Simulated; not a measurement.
**YN (model structure, started from the GeS type, Fm-3m, No. 225, 8 atoms in the cell): band gap by level of theory**

No measured value is used here.

| level (code) | value (eV) | cell (Å³/atom) |
|---|---|---|
| LDA | 0.06 | 14.32 |
| PBE+SOC | ___ | 14.32 |
| PBE-D3(BJ) | ___ | 14.43 |
| r²SCAN+SOC | 0.52 | 14.32 |
| r²SCAN+rVV10 | 0.54 | 14.57 |
| PBE0 | 1.69 | 14.32 |
| r²SCAN0 | 1.99 | 14.32 |

Complete the blanks.


- PBE+SOC, value (eV): 0.14
- PBE-D3(BJ), value (eV): 0.17

The relaxed structure is rock salt. Its gap is indirect (Γ to X) in the primitive cell; the 8-atom cell used here folds an X point onto Γ, so the gap looks direct there. Computed values are for a static lattice. Levels without +SOC have no spin–orbit coupling; where heavier elements are present it shifts gaps, mostly down, and can invert bands.  Values are at the PBEsol cell; PBE-D3(BJ) at the level's own equilibrium cell; r²SCAN+rVV10 at the level's own equilibrium cell. Cutoffs and k meshes differ between the levels. The program's density-functional and Hartree–Fock values are scalar-relativistic unless marked +SOC, with PAW data made under PBE.

A model structure was made by putting elements into a prototype or built by hand; here it ended with the formula and space group of a phase in our tables.
